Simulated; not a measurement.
Cell and atoms of amorphous Si24O47H: The frame is taken from the quench, at a set temperature of 300 K (mean kinetic temperature of the stretch 389 K), run with the CHGNet potential and a short-range wall. O atoms were pushed apart under 1.9 Å during the dynamics, to hinder bonds among them. The volume is set by the preparation, not predicted. It is a model cell: composition and starting density were chosen by hand, and all elements were melted together. Formal charges leave 3 electrons over. The stretch lasted under a few ps.

```yaml
crystal:
  lattice:
    - [10.25996, 0.00000, 0.00000]
    - [0.00000, 10.25996, 0.00000]
    - [0.00000, 0.00000, 10.25996]
  atoms:
    - { symbol: Si, position: [0.31940, 0.82488, 0.87377] }
    - { symbol: Si, position: [0.70965, 0.39852, 0.27692] }
    - { symbol: Si, position: [0.90662, 0.73862, 0.52327] }
    - { symbol: Si, position: [0.67595, 0.07991, 0.91924] }
    - { symbol: Si, position: [0.25139, 0.33661, 0.38861] }
    - { symbol: Si, position: [0.80099, 0.68478, 0.25221] }
    - { symbol: Si, position: [0.28745, 0.06585, 0.53391] }
    - { symbol: Si, position: [0.61056, 0.81566, 0.88318] }
    - { symbol: Si, position: [0.03226, 0.61033, 0.06305] }
    - { symbol: Si, position: [0.93975, 0.80303, 0.90371] }
    - { symbol: Si, position: [0.30813, 0.66891, 0.13844] }
    - { symbol: Si, position: [0.42394, 0.41359, 0.25466] }
    - { symbol: Si, position: [0.35971, 0.94038, 0.27054] }
    - { symbol: Si, position: [0.28091, 0.41431, 0.75932] }
    - { symbol: Si, position: [0.02507, 0.97527, 0.65773] }
    - { symbol: Si, position: [0.69708, 0.37021, 0.58089] }
    - { symbol: Si, position: [0.10544, 0.33511, 0.95860] }
    - { symbol: Si, position: [0.63672, 0.65548, 0.65807] }
    - { symbol: Si, position: [0.63162, 0.91296, 0.15252] }
    - { symbol: Si, position: [0.89447, 0.23781, 0.76588] }
    - { symbol: Si, position: [0.12530, 0.53444, 0.55063] }
    - { symbol: Si, position: [0.26495, 0.08081, 0.01579] }
    - { symbol: Si, position: [0.48217, 0.18753, 0.71817] }
    - { symbol: Si, position: [0.35307, 0.67028, 0.63882] }
    - { symbol: O, position: [0.81785, 0.33227, 0.19226] }
    - { symbol: O, position: [0.34142, 0.78920, 0.22743] }
    - { symbol: O, position: [0.66751, 0.04943, 0.07566] }
    - { symbol: O, position: [0.96274, 0.88653, 0.53863] }
    - { symbol: O, position: [0.04797, 0.68408, 0.92463] }
    - { symbol: O, position: [0.39768, 0.42103, 0.41293] }
    - { symbol: O, position: [0.36209, 0.28080, 0.73963] }
    - { symbol: O, position: [0.15129, 0.19614, 0.01368] }
    - { symbol: O, position: [0.51827, 0.96403, 0.25081] }
    - { symbol: O, position: [0.15564, 0.63537, 0.15980] }
    - { symbol: O, position: [0.27346, 0.02912, 0.17044] }
    - { symbol: O, position: [0.75250, 0.83673, 0.23472] }
    - { symbol: O, position: [0.59235, 0.79796, 0.04499] }
    - { symbol: O, position: [0.76106, 0.72090, 0.58755] }
    - { symbol: O, position: [0.24171, 0.41369, 0.91496] }
    - { symbol: O, position: [0.37565, 0.53971, 0.72410] }
    - { symbol: O, position: [0.02723, 0.44265, 0.05414] }
    - { symbol: O, position: [0.27592, 0.76796, 0.73719] }
    - { symbol: O, position: [0.17985, 0.00084, 0.62863] }
    - { symbol: O, position: [0.40291, 0.55081, 0.17832] }
    - { symbol: O, position: [0.83452, 0.33657, 0.66243] }
    - { symbol: O, position: [0.41526, 0.07974, 0.62889] }
    - { symbol: O, position: [0.56559, 0.34200, 0.22195] }
    - { symbol: O, position: [0.70932, 0.94021, 0.84407] }
    - { symbol: O, position: [0.23490, 0.94743, 0.92043] }
    - { symbol: O, position: [0.24253, 0.64505, 0.53211] }
    - { symbol: O, position: [0.99767, 0.61738, 0.59329] }
    - { symbol: O, position: [0.00940, 0.30889, 0.83803] }
    - { symbol: O, position: [0.88708, 0.65076, 0.11439] }
    - { symbol: O, position: [0.54030, 0.14631, 0.86806] }
    - { symbol: O, position: [0.64711, 0.67927, 0.81605] }
    - { symbol: O, position: [0.12600, 0.43935, 0.41394] }
    - { symbol: O, position: [0.29741, 0.31085, 0.23399] }
    - { symbol: O, position: [0.72350, 0.36454, 0.42850] }
    - { symbol: O, position: [0.15031, 0.43562, 0.67129] }
    - { symbol: O, position: [0.99043, 0.88162, 0.78022] }
    - { symbol: O, position: [0.30620, 0.96511, 0.41305] }
    - { symbol: O, position: [0.79268, 0.18251, 0.87531] }
    - { symbol: O, position: [0.46982, 0.87541, 0.83689] }
    - { symbol: O, position: [0.32202, 0.71719, 0.98958] }
    - { symbol: O, position: [0.69956, 0.56339, 0.27096] }
    - { symbol: O, position: [0.59500, 0.26485, 0.63668] }
    - { symbol: O, position: [0.62870, 0.50065, 0.62631] }
    - { symbol: O, position: [0.91070, 0.70603, 0.36797] }
    - { symbol: O, position: [0.95414, 0.11439, 0.68674] }
    - { symbol: O, position: [0.50164, 0.71982, 0.59654] }
    - { symbol: O, position: [0.23430, 0.20415, 0.47765] }
    - { symbol: H, position: [0.90616, 0.36356, 0.17352] }
```

Computed with PBE, scalar-relativistic without spin-orbit coupling (plane waves to 420 eV, PAW). Sampling: the zone centre alone; Fermi-Dirac width 0.02 eV; collinear spin, started from a total moment of 1 μB (at the end a net moment of 1.0 μB).

**Question.** What static pressure (without the ions' kinetic part) does the frame have on this sampling and cutoff?

**Answer.** 7.5 kbar

**Question.** Which atoms bear the largest forces, and how large is the r.m.s. force component?

**Answer.** Si9 (2.72 eV/Å along [-0.07, -0.93, 0.36]), Si16 (2.58 eV/Å along [0.33, -0.62, 0.72]), Si23 (2.51 eV/Å along [0.88, 0.22, 0.42]), Si2 (2.45 eV/Å along [-0.84, 0.51, -0.16]), O31 (2.41 eV/Å along [-0.72, 0.67, 0.17]), O49 (2.38 eV/Å along [-0.33, 0.84, 0.42]), Si13 (2.35 eV/Å along [0.32, -0.34, -0.88]), Si8 (2.32 eV/Å along [-0.28, 0.75, 0.60]). The r.m.s. component is 0.86 eV/Å.
